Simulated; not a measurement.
A structure of Ru-slab on La2O3(0001)-slab (a run towards one local minimum of the spacing) (layers strained to one cell) off equilibrium:

```
CELL_PARAMETERS angstrom
      7.70089     0.00000     0.00000
     -3.85045     6.66917     0.00000
      0.00000     0.00000    37.28300
ATOMIC_POSITIONS crystal
  O  0.16667 0.33333 0.24140
  O  0.16667 0.83333 0.24140
  O  0.66667 0.33333 0.24140
  O  0.66667 0.83333 0.24140
  La 0.33333 0.16667 0.25945
  La 0.33333 0.66667 0.25945
  La 0.83333 0.16667 0.25945
  La 0.83333 0.66667 0.25945
  O  0.00000 0.00000 0.29967
  O  0.00000 0.50000 0.29967
  O  0.50000 0.00000 0.29967
  O  0.50000 0.50000 0.29967
  La 0.16667 0.33333 0.33989
  La 0.16667 0.83333 0.33989
  La 0.66667 0.33333 0.33989
  La 0.66667 0.83333 0.33989
  O  0.33333 0.16667 0.35794
  O  0.33333 0.66667 0.35794
  O  0.83333 0.16667 0.35794
  O  0.83333 0.66667 0.35794
  O  0.16667 0.33333 0.40555
  O  0.16667 0.83333 0.40555
  O  0.66667 0.33333 0.40555
  O  0.66667 0.83333 0.40555
  La 0.33333 0.16667 0.42360
  La 0.33333 0.66667 0.42360
  La 0.83333 0.16667 0.42360
  La 0.83333 0.66667 0.42360
  O  0.00000 0.00000 0.46382
  O  0.00000 0.50000 0.46382
  O  0.50000 0.00000 0.46382
  O  0.50000 0.50000 0.46382
  La 0.16667 0.33333 0.50404
  La 0.16667 0.83333 0.50404
  La 0.66667 0.33333 0.50404
  La 0.66667 0.83333 0.50404
  O  0.33333 0.16667 0.52209
  O  0.33333 0.66667 0.52209
  O  0.83333 0.16667 0.52209
  O  0.83333 0.66667 0.52209
  Ru 0.11111 0.22222 0.58680
  Ru 0.11111 0.55556 0.58680
  Ru 0.11111 0.88889 0.58680
  Ru 0.44444 0.22222 0.58680
  Ru 0.44444 0.55556 0.58680
  Ru 0.44444 0.88889 0.58680
  Ru 0.77778 0.22222 0.58680
  Ru 0.77778 0.55556 0.58680
  Ru 0.77778 0.88889 0.58680
  Ru 0.22222 0.11111 0.64406
  Ru 0.22222 0.44444 0.64406
  Ru 0.22222 0.77778 0.64406
  Ru 0.55556 0.11111 0.64406
  Ru 0.55555 0.44444 0.64406
  Ru 0.55556 0.77778 0.64406
  Ru 0.88889 0.11111 0.64406
  Ru 0.88889 0.44444 0.64406
  Ru 0.88889 0.77778 0.64406
  Ru 0.11111 0.22222 0.70133
  Ru 0.11111 0.55556 0.70133
  Ru 0.11111 0.88889 0.70133
  Ru 0.44444 0.22222 0.70133
  Ru 0.44444 0.55556 0.70133
  Ru 0.44444 0.88889 0.70133
  Ru 0.77778 0.22222 0.70133
  Ru 0.77778 0.55556 0.70133
  Ru 0.77778 0.88889 0.70133
  Ru 0.22222 0.11111 0.75859
  Ru 0.22222 0.44444 0.75859
  Ru 0.22222 0.77778 0.75859
  Ru 0.55556 0.11111 0.75859
  Ru 0.55555 0.44444 0.75859
  Ru 0.55556 0.77778 0.75859
  Ru 0.88889 0.11111 0.75859
  Ru 0.88889 0.44444 0.75859
  Ru 0.88889 0.77778 0.75859
```

Method: PBE+D3(BJ) (plane waves to 420 eV, PAW). Spin–orbit coupling is left out; the runs are not spin-polarised. Its k-point mesh 5×5×1, Fermi–Dirac width 0.05 eV. A dipole correction is on.

Task: What forces act on the atoms (eV/Å, in the order given)?

Result: 
| atom | Fx | Fy | Fz |
|---|---|---|---|
| O1 | 0.000 | 0.000 | 0.038 |
| O2 | 0.000 | 0.000 | 0.038 |
| O3 | 0.000 | 0.000 | 0.038 |
| O4 | 0.000 | 0.000 | 0.038 |
| La5 | 0.000 | 0.000 | -0.372 |
| La6 | 0.000 | 0.000 | -0.371 |
| La7 | 0.000 | 0.000 | -0.372 |
| La8 | 0.000 | 0.000 | -0.372 |
| O9 | 0.000 | 0.000 | 0.099 |
| O10 | 0.000 | 0.000 | 0.099 |
| O11 | 0.000 | 0.000 | 0.099 |
| O12 | 0.000 | 0.000 | 0.099 |
| La13 | 0.000 | 0.001 | -0.080 |
| La14 | 0.001 | -0.001 | -0.080 |
| La15 | 0.000 | 0.000 | -0.080 |
| La16 | -0.001 | -0.001 | -0.080 |
| O17 | 0.000 | 0.000 | 0.060 |
| O18 | 0.000 | 0.000 | 0.055 |
| O19 | 0.000 | 0.000 | 0.060 |
| O20 | 0.000 | 0.000 | 0.060 |
| O21 | 0.000 | -0.008 | -0.053 |
| O22 | -0.007 | 0.004 | -0.053 |
| O23 | 0.000 | 0.000 | -0.054 |
| O24 | 0.007 | 0.004 | -0.053 |
| La25 | 0.013 | 0.007 | 0.104 |
| La26 | 0.000 | 0.000 | 0.134 |
| La27 | -0.013 | 0.007 | 0.104 |
| La28 | 0.000 | -0.015 | 0.104 |
| O29 | 0.000 | 0.000 | 0.014 |
| O30 | 0.007 | 0.004 | -0.035 |
| O31 | 0.000 | -0.008 | -0.035 |
| O32 | -0.007 | 0.004 | -0.035 |
| La33 | 0.000 | 0.012 | 0.272 |
| La34 | 0.010 | -0.006 | 0.272 |
| La35 | 0.000 | 0.000 | 0.338 |
| La36 | -0.010 | -0.006 | 0.272 |
| O37 | 0.324 | 0.187 | -0.028 |
| O38 | 0.000 | 0.000 | 0.064 |
| O39 | -0.324 | 0.187 | -0.028 |
| O40 | 0.000 | -0.374 | -0.028 |
| Ru41 | 0.000 | -0.100 | 0.516 |
| Ru42 | 0.182 | 0.105 | -0.087 |
| Ru43 | -0.087 | 0.050 | 0.516 |
| Ru44 | -0.401 | -0.231 | -1.077 |
| Ru45 | -0.182 | 0.105 | -0.087 |
| Ru46 | 0.000 | -0.210 | -0.087 |
| Ru47 | 0.401 | -0.231 | -1.077 |
| Ru48 | 0.000 | 0.463 | -1.077 |
| Ru49 | 0.087 | 0.050 | 0.516 |
| Ru50 | -0.265 | -0.153 | -0.115 |
| Ru51 | 0.000 | -0.133 | -0.108 |
| Ru52 | -0.115 | 0.067 | -0.108 |
| Ru53 | 0.000 | -0.148 | -0.846 |
| Ru54 | -0.128 | 0.074 | -0.846 |
| Ru55 | 0.115 | 0.067 | -0.108 |
| Ru56 | 0.265 | -0.153 | -0.115 |
| Ru57 | 0.128 | 0.074 | -0.846 |
| Ru58 | 0.000 | 0.306 | -0.115 |
| Ru59 | 0.000 | 0.030 | 0.183 |
| Ru60 | 0.017 | 0.010 | 0.384 |
| Ru61 | 0.026 | -0.015 | 0.183 |
| Ru62 | 0.020 | 0.011 | 0.396 |
| Ru63 | -0.017 | 0.010 | 0.384 |
| Ru64 | 0.000 | -0.020 | 0.384 |
| Ru65 | -0.020 | 0.011 | 0.396 |
| Ru66 | 0.000 | -0.023 | 0.396 |
| Ru67 | -0.026 | -0.015 | 0.183 |
| Ru68 | 0.017 | 0.010 | 0.196 |
| Ru69 | 0.000 | 0.054 | 0.280 |
| Ru70 | 0.047 | -0.027 | 0.280 |
| Ru71 | 0.000 | -0.072 | 0.195 |
| Ru72 | -0.062 | 0.036 | 0.195 |
| Ru73 | -0.047 | -0.027 | 0.280 |
| Ru74 | -0.017 | 0.010 | 0.196 |
| Ru75 | 0.062 | 0.036 | 0.195 |
| Ru76 | 0.000 | -0.019 | 0.196 |
